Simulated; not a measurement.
**Effect of Pb → Ge on CsPbBr3**

The parent structure is CsPbBr₃ in the cubic perovskite structure (space group Pm-3m, No. 221; a = 6.003 Å).

It is then changed as follows: full substitution Pb → Ge, then cell and atoms are relaxed.

Method: Kohn–Sham DFT with the PBE functional, run with PAW and 420 eV plane waves, without spin-orbit coupling. Settings: 6×6×6 k-points, 0.05 eV Fermi–Dirac smearing.

The volume per atom shrinks by 7.96 Å³ to 35.30 Å³ and the density falls by 0.26 g/cm³ to 4.19 g/cm³. The lattice parameter a falls by 39.34 pm, from 600.3 pm to 560.9 pm and the space group is still Pm-3m (No. 221). The shortest interatomic distance shrinks by 19.67 pm to 280.5 pm and the band gap drops by 1.02 eV to 0.76 eV. The gap character is still direct at R and the width of the top valence band grows by 0.443 eV (1.66 eV → 2.11 eV). The electron mass (degenerate bands, along [100]) changes from 0.091, 0.84, 0.84 mₑ (at R) to 0.053, 0.83, 0.83 mₑ (at R) and the hole mass changes from 0.18 mₑ (at R) to 0.079 mₑ (at R).

Final structure:

```xyz
5
Lattice="5.6094 0.0000 0.0000 0.0000 5.6094 0.0000 0.0000 0.0000 5.6094" Properties=species:S:1:pos:R:3 pbc="T T T"
Cs     0.0000     0.0000     0.0000
Ge     2.8047     2.8047     2.8047
Br     0.0000     2.8047     2.8047
Br     2.8047     2.8047     0.0000
Br     2.8047     0.0000     2.8047
```

Spin-orbit coupling, missing from the scalar runs, can matter with Pb. Effective masses come from finite differences of ±0.01 Å⁻¹. No phonon test of stability was made. For CsGeBr3 in this form, whether it has been made was not checked. Many cubic perovskites are stable only at high temperature; tilts and polar distortions were not tested. This is not the structure that CsPbBr3 has at room temperature and ambient pressure.
